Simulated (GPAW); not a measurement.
# Input and output of a self-consistent single point for KCl (I4mm, 2 atoms in the cell) (GPAW)

Method of the run: PBE, GPAW PAW datasets PBE (gpaw-data 1.0.1) (plane waves; GPAW).

This input was run:

```python
from ase import Atoms
from ase.units import GPa
from gpaw import GPAW

atoms = Atoms(['K', 'Cl'],
              cell=[[0.000000, 3.135565, 3.135565],
                    [3.135565, 0.000000, 3.135565],
                    [3.135565, 3.135565, 0.000000]],
              positions=[[-0.000000, -0.000000, 0.050000],
                         [3.135565, 3.135565, 3.135565]],
              pbc=True)

calc = GPAW(mode={'name': 'pw', 'ecut': 600},
            xc='PBE',
            kpts=(3, 3, 3),
            occupations={'name': 'fermi-dirac', 'width': 0.02},
            nbands=-8,
            convergence={'bands': -6},
            symmetry={'symmorphic': False, 'tolerance': 0.0005},
            maxiter=150,
            txt='-')

atoms.calc = calc

energy = atoms.get_potential_energy()
print('Energy (eV):', round(energy, 6))
forces = atoms.get_forces()
print('Forces (eV/Ang):')
print(forces.round(5))
stress = atoms.get_stress()
print('Stress (GPa, Voigt):', (stress / GPa).round(4))
```

Output (repeated stretches shortened):

```
Input parameters:
  convergence: {bands: -6}
  kpts: [3 3 3]
  maxiter: 150
  mode: {ecut: 600,
         name: pw}
  nbands: -8
  occupations: {name: fermi-dirac,
                width: 0.02}
  symmetry: {symmorphic: False,
             tolerance: 0.0005}
  xc: PBE

species:
  K:
    name: Potassium
    Z: 19.0
    valence: 9
    core: 10
    charge: 0.0
    file: K.PBE.gz

    # Using partial waves for K as LCAO basis

  Cl:
    name: Chlorine
    Z: 17.0
    valence: 7
    core: 10
    charge: 0.0
    file: Cl.PBE.gz

    # Using partial waves for Cl as LCAO basis

Reference energy: -28937.202614  # eV

Spin-paired calculation

Convergence criteria:
 Maximum [total energy] change in last 3 cyles: 0.0005 eV / valence electron
 Maximum integral of absolute [dens]ity change: 0.0001 electrons / valence electron
 Maximum integral of absolute [eigenst]ate change: 4e-08 eV^2 / valence electron
 Maximum number of scf [iter]ations: 150

Symmetries present (total): 8
Symmetries with fractional translations: 0
27 k-points: 3 x 3 x 3 Monkhorst-Pack grid
6 k-points in the irreducible part of the Brillouin zone
       k-points in crystal coordinates                weights
   0:     0.00000000    0.00000000    0.00000000          1/27
   1:     0.33333333    0.00000000   -0.33333333          8/27
   2:     0.33333333    0.00000000    0.33333333          4/27
   3:     0.33333333    0.33333333   -0.33333333          4/27
   4:     0.33333333    0.33333333    0.00000000          2/27
   5:     0.33333333    0.33333333    0.33333333          8/27

Wave functions: Plane wave expansion
  Cutoff energy: 600.000 eV
  Number of coefficients (min, max): 2030, 2085
  Pulay-stress correction: 0.000000 eV/Ang^3 (de/decut=0.000000)

Occupation numbers: Fermi-Dirac:
  width: 0.0200  # eV

Eigensolver

Densities:
  Coarse grid: 27*27*27 grid
  Fine grid: 54*54*54 grid
  Total Charge: 0.000000

Density mixing:
  Method: separate
  Backend: pulay
  Linear mixing parameter: 0.05
  old densities: 5
  Damping of long wavelength oscillations: 50

Hamiltonian:
  XC and Coulomb potentials evaluated on a 54*54*54 grid
  External potential:
    NoExternalPotential

XC parameters: PBE with 2 nearest neighbor stencil

Number of atoms: 2
Number of atomic orbitals: 9
Number of bands in calculation: 16
Number of valence electrons: 16
Bands to converge: 10

Density initialized from atomic densities
  9 bands from LCAO basis set
  7 bands from random numbers

Atomic positions and initial magnetic moments

Positions:
   0 K     -0.000000   -0.000000    0.050000    ( 0.0000,  0.0000,  0.0000)
   1 Cl     3.135565    3.135565    3.135565    ( 0.0000,  0.0000,  0.0000)

Unit cell:
           periodic     x           y           z      points  spacing
  1. axis:    yes    0.000000    3.135565    3.135565    27     0.1341
  2. axis:    yes    3.135565    0.000000    3.135565    27     0.1341
  3. axis:    yes    3.135565    3.135565    0.000000    27     0.1341

  Lengths:   4.434359   4.434359   4.434359
  Angles:   60.000000  60.000000  60.000000

Effective grid spacing dv^(1/3) = 0.1463

     iter     time        total  log10-change:
                         energy   eigst   dens
iter:   1 --:--:--    -7.142268   +1.41
iter:   2 --:--:--    -7.106321   +0.19  -1.30
iter:   3 --:--:--    -6.946234   -0.72  -1.33
iter:   4 --:--:--    -6.948779   -1.64  -1.57
iter:   5 --:--:--    -6.967427   -1.72  -1.57
iter:   6 --:--:--    -6.961337   -2.36  -2.12
iter:   7 --:--:--    -6.961244c  -3.15  -2.59
iter:   8 --:--:--    -6.961271c  -3.67  -2.94
iter:   9 --:--:--    -6.961295c  -3.83  -3.17
iter:  10 --:--:--    -6.961267c  -4.58  -3.24
iter:  11 --:--:--    -6.961267c  -5.33  -4.17c
iter:  12 --:--:--    -6.961267c  -5.79  -4.27c
iter:  13 --:--:--    -6.961267c  -6.42  -4.32c
iter:  14 --:--:--    -6.961268c  -6.49  -4.33c
iter:  15 --:--:--    -6.961268c  -6.94  -4.31c
iter:  16 --:--:--    -6.961268c  -7.67c -4.87c

Converged after 16 iterations.

Dipole moment: (0.000000, 0.000000, -1.198943) |e|*Ang

Energy contributions relative to reference atoms: (reference = -28937.202614)

Kinetic:         +4.221719
Potential:       -3.453694
External:        +0.000000
XC:              -7.105522
Entropy (-ST):   -0.000000
Local:           -0.623771
SIC:             +0.000000
--------------------------
Free energy:     -6.961268
Extrapolated:    -6.961268

Showing only first 2 kpts
 Kpt  Band  Eigenvalues  Occupancy
  0     6     -0.26755    2.00000
  0     7     -0.26744    2.00000
  0     8      4.95900    0.00000
  0     9      8.09565    0.00000

  1     6     -0.76798    2.00000
  1     7     -0.58730    2.00000
  1     8      7.41212    0.00000
  1     9      8.43105    0.00000

Fermi level: 1.68185

Gap: 5.226 eV
Transition (v -> c):
  (s=0, k=0, n=7, [0.00, 0.00, 0.00]) -> (s=0, k=0, n=8, [0.00, 0.00, 0.00])
No difference between direct/indirect transitions
Energy (eV): -6.961268

Forces in eV/Ang:
  0 K     0.00000    0.00000   -0.06929
  1 Cl    0.00000    0.00000    0.07022

Stress tensor:
    -0.005697     0.000000     0.000000
     0.000000    -0.005697     0.000000
     0.000000     0.000000    -0.006124
Stress (GPa, Voigt): [-0.9127 -0.9127 -0.9812  0.      0.      0.    ]
```

The run converged in 16 iterations. GPAW prints stress with tension positive.

The starting cell has typed, rounded lattice constants, without a prior relaxation at this level. Its lattice was rescaled by up to half a per cent. One atom was moved a little off its site on purpose.
